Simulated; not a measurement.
# AlN: response to strain

Base system: AlN in the rock salt structure (space group Fm-3m, No. 225; a = 4.071 Å; a model cell, its experimental status unchecked). Axes: x, y, z lie along the cube axes.

Strains are applied to the cell and any free atomic positions relax; under biaxial strain the out-of-plane vector relaxes too.

Computed with Kohn–Sham DFT with the PBE functional, run with PAW and 420 eV plane waves, scalar-relativistic without spin-orbit coupling.

Notes on the quantities. energy relative to the base: free energy F.

```tsv
case	energy relative to the base	shortest interatomic distance	gap character
base	0 meV/atom	2.035 Å	indirect, Γ → X
biaxial strain +3.56 %, plane normal [001], relaxed out of plane	+26 meV/atom	[?]	indirect, Γ → M
biaxial strain −1.18 %, plane normal [111], relaxed out of plane	[?]	2.020 Å	indirect, Γ → F
isotropic strain −4.25 %	+123 meV/atom	1.949 Å	indirect, Γ → X
uniaxial strain ε_zz = +0.68 %	[?]	2.035 Å	indirect, Γ → X
```

Problem. Fill in the withheld entries from the trend.

Solution. 
- biaxial strain +3.56 %, plane normal [001], relaxed out of plane, shortest interatomic distance: 1.984 Å
- biaxial strain −1.18 %, plane normal [111], relaxed out of plane, energy relative to the base: +5.3 meV/atom
- uniaxial strain ε_zz = +0.68 %, energy relative to the base: +0.5 meV/atom

Whether these cells are dynamically stable was not tested. The base started in P3_121 and relaxed to Fm-3m at this level. This is not the structure that AlN has at room temperature and ambient pressure. k-point labels follow each cell's own Brillouin zone.
